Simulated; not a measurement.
Consider the energy change from cell B to cell A (H + O put in, in a slab cell with one atom a plane). Reaction: cell B + H2O (gas) → cell A + 1/2 H2 (gas). The sign is products less reactants.

Cell A: a layer of C (graphite, P6₃/mmc), 52 atoms, hexagonal cell of 12.32 Å (131.6 Å²), symmetry P1 within 0.02 Å, 4.2 Å thick under 15 Å of vacuum, in-plane vectors held at the crystal's; planes from bottom to top: C44N4 | Mg | O2 | H, its two faces unlike (dipole correction applied); 2 C missing from the crystal's sites; added, foreign or displaced atoms, above the top plane and within the planes: MgHN4O2 bound through N to 2 C at 1.35–1.36 Å; spin state with PBE: net moment 0.2 μB a cell, k-point mesh 2×2×1.
```yaml
crystal:
  lattice:
    - [12.32481, 0.00000, 0.00000]
    - [-6.16240, 10.67360, 0.00000]
    - [0.00000, 0.00000, 19.03125]
  atoms:
    - { symbol: C, position: [0.06661, 0.13708, 0.41744] }
    - { symbol: C, position: [0.13561, 0.07317, 0.41730] }
    - { symbol: C, position: [0.06373, 0.33474, 0.41586] }
    - { symbol: C, position: [0.13254, 0.27097, 0.41820] }
    - { symbol: C, position: [0.06442, 0.53586, 0.41159] }
    - { symbol: C, position: [0.12956, 0.46853, 0.41478] }
    - { symbol: C, position: [0.06689, 0.73722, 0.41121] }
    - { symbol: C, position: [0.13110, 0.66923, 0.41163] }
    - { symbol: C, position: [0.06895, 0.93907, 0.41490] }
    - { symbol: C, position: [0.13400, 0.87143, 0.41348] }
    - { symbol: C, position: [0.27006, 0.14356, 0.41894] }
    - { symbol: C, position: [0.33414, 0.07317, 0.41733] }
    - { symbol: C, position: [0.26680, 0.34372, 0.42235] }
    - { symbol: C, position: [0.33764, 0.27869, 0.42211] }
    - { symbol: C, position: [0.26111, 0.53352, 0.42000] }
    - { symbol: N, position: [0.32502, 0.47120, 0.42596] }
    - { symbol: C, position: [0.26357, 0.73656, 0.41489] }
    - { symbol: C, position: [0.33011, 0.67156, 0.42009] }
    - { symbol: C, position: [0.26670, 0.93907, 0.41524] }
    - { symbol: C, position: [0.33153, 0.87035, 0.41599] }
    - { symbol: C, position: [0.46704, 0.13706, 0.41733] }
    - { symbol: C, position: [0.53208, 0.06802, 0.41748] }
    - { symbol: C, position: [0.47351, 0.34373, 0.42129] }
    - { symbol: C, position: [0.53499, 0.27095, 0.41747] }
    - { symbol: N, position: [0.54272, 0.47123, 0.42359] }
    - { symbol: N, position: [0.45634, 0.73387, 0.42612] }
    - { symbol: C, position: [0.46412, 0.93413, 0.41830] }
    - { symbol: C, position: [0.52564, 0.86139, 0.42244] }
    - { symbol: C, position: [0.66499, 0.13193, 0.41728] }
    - { symbol: C, position: [0.72905, 0.06154, 0.41888] }
    - { symbol: C, position: [0.66756, 0.33476, 0.41501] }
    - { symbol: C, position: [0.73241, 0.26602, 0.41484] }
    - { symbol: C, position: [0.66882, 0.53349, 0.41775] }
    - { symbol: C, position: [0.73547, 0.46850, 0.41343] }
    - { symbol: N, position: [0.67401, 0.73385, 0.42351] }
    - { symbol: C, position: [0.73788, 0.67157, 0.41779] }
    - { symbol: C, position: [0.66149, 0.92640, 0.42208] }
    - { symbol: C, position: [0.73233, 0.86137, 0.42124] }
    - { symbol: C, position: [0.86350, 0.13192, 0.41723] }
    - { symbol: C, position: [0.93253, 0.06804, 0.41727] }
    - { symbol: C, position: [0.86510, 0.33366, 0.41338] }
    - { symbol: C, position: [0.93018, 0.26603, 0.41512] }
    - { symbol: C, position: [0.86799, 0.53585, 0.41087] }
    - { symbol: C, position: [0.93221, 0.46788, 0.41114] }
    - { symbol: C, position: [0.86955, 0.73660, 0.41352] }
    - { symbol: C, position: [0.93470, 0.66924, 0.41091] }
    - { symbol: C, position: [0.86659, 0.93415, 0.41745] }
    - { symbol: C, position: [0.93537, 0.87033, 0.41504] }
    - { symbol: Mg, position: [0.50084, 0.60262, 0.46499] }
    - { symbol: O, position: [0.50831, 0.61220, 0.56790] }
    - { symbol: O, position: [0.59915, 0.57250, 0.58142] }
    - { symbol: H, position: [0.62423, 0.60315, 0.62927] }
```

Cell B: a layer of C (graphite, P6₃/mmc), 50 atoms, hexagonal cell of 12.32 Å (131.6 Å²), symmetry Cm within 0.02 Å, 3.0 Å thick under 15 Å of vacuum, in-plane vectors held at the crystal's; planes from bottom to top: C44N4 | Mg | O, its two faces unlike (dipole correction applied); 2 C missing from the crystal's sites; added, foreign or displaced atoms, above the top plane and within the planes: MgN4O bound through N to 2 C at 1.35–1.36 Å; spin state with PBE: net moment 1.1 μB a cell, k-point mesh 2×2×1.
```
CELL_PARAMETERS angstrom
     12.32481     0.00000     0.00000
     -6.16240    10.67360     0.00000
      0.00000     0.00000    17.81875
ATOMIC_POSITIONS crystal
  C  0.06712 0.13522 0.44743
  C  0.13613 0.07139 0.44739
  C  0.06424 0.33288 0.44540
  C  0.13300 0.26909 0.44797
  C  0.06495 0.53396 0.44093
  C  0.13008 0.46661 0.44401
  C  0.06737 0.73531 0.44091
  C  0.13168 0.66742 0.44098
  C  0.06949 0.93727 0.44498
  C  0.13457 0.86967 0.44335
  C  0.27062 0.14179 0.44916
  C  0.33470 0.07137 0.44746
  C  0.26724 0.34186 0.45223
  C  0.33816 0.27687 0.45251
  C  0.26177 0.53154 0.44912
  N  0.32559 0.46938 0.45544
  C  0.26416 0.73476 0.44407
  C  0.33092 0.66982 0.44913
  C  0.26724 0.93724 0.44509
  C  0.33206 0.86849 0.44555
  C  0.46754 0.13521 0.44751
  C  0.53259 0.06615 0.44748
  C  0.47406 0.34186 0.45216
  C  0.53551 0.26908 0.44795
  N  0.54323 0.46940 0.45518
  N  0.45690 0.73198 0.45541
  C  0.46462 0.93228 0.44803
  C  0.52608 0.85950 0.45219
  C  0.66543 0.12999 0.44733
  C  0.72951 0.05958 0.44899
  C  0.66807 0.33287 0.44535
  C  0.73290 0.26411 0.44491
  C  0.66919 0.53153 0.44882
  C  0.73595 0.46659 0.44383
  N  0.67454 0.73199 0.45515
  C  0.73835 0.66984 0.44884
  C  0.66198 0.92450 0.45237
  C  0.73290 0.85952 0.45205
  C  0.86400 0.12997 0.44725
  C  0.93302 0.06614 0.44737
  C  0.86556 0.33169 0.44319
  C  0.93065 0.26410 0.44488
  C  0.86844 0.53394 0.44082
  C  0.93276 0.46605 0.44081
  C  0.87006 0.73477 0.44389
  C  0.93518 0.66740 0.44089
  C  0.86714 0.93228 0.44787
  C  0.93591 0.86849 0.44535
  Mg 0.50023 0.60071 0.50068
  O  0.50103 0.60065 0.60887
```

Reference: an isolated H2 molecule (singlet) in a box of 11 × 11 × 13 Å.

Reference: an isolated H2O molecule (singlet) in a box of 11 × 13 × 13 Å.

Plane-wave PAW calculations with the program, its PAW set soft_1, cutoff 420 eV, 500 eV for r2SCAN. The structures are at rest with PBE+D3(BJ), within the held lattices; other levels are single points on them. Neutral cells; Fermi-Dirac smearing of at most 0.05 eV in the solids, energies taken to zero width. The lattices are those relaxed with PBE+D3(BJ), so at other levels the solids can be strained, which adds to the spread. Larger cells are relaxed from a start prepared with the learned potential CHGNet till forces fall under 0.03 eV/Å, which some starts already meet. A dispersion term (D3(BJ), or D4 for r2SCAN) was computed beside these levels and is taken off wherever the name lacks it. Space groups of crystals are read within 0.01 Å. No zero-point or thermal terms. No structure search was made; lower ones may exist. No search over spin orders was made beyond those shown. Values are for these cell sizes.

Levels: PBE, PBE+D3(BJ), LDA, PBEsol, r2SCAN, r2SCAN+D4.

### Question
At which levels does the right-hand side lie lower?

### Answer
uphill: PBE (0.27), PBE+D3(BJ) (0.21), PBEsol (0.06), r2SCAN (0.51), r2SCAN+D4 (0.47); downhill: LDA (-0.24) (values in eV; within 0.05 eV of zero counts as too close to call). The levels shown span 0.75 eV, from LDA (-0.24) to r2SCAN (0.51). They disagree on the sign.
